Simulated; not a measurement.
O on the 1x1 (110) surface of IrAl (cut with top plane Al + Ir), one in a 1x1 cell, energies for each (12.9 Å²). Energies are against ½ O2(g), without zero-point or thermal terms; each row is named by its start.

Host crystal: IrAl, a metal or without a clear band gap (PBE).

These are PBE (plane waves to 420 eV, PAW) values and carry that method's errors.

Task: Which site binds most strongly?
A. top Al
B. top Ir
C. hollow Al-Ir-Ir
D. hollow Al-Al-Ir

Result: D, hollow Al-Al-Ir. Adsorption energies: hollow Al-Al-Ir -2.77 eV; hollow Al-Ir-Ir -1.65 eV; top Ir -0.23 eV; top Al -0.09 eV.
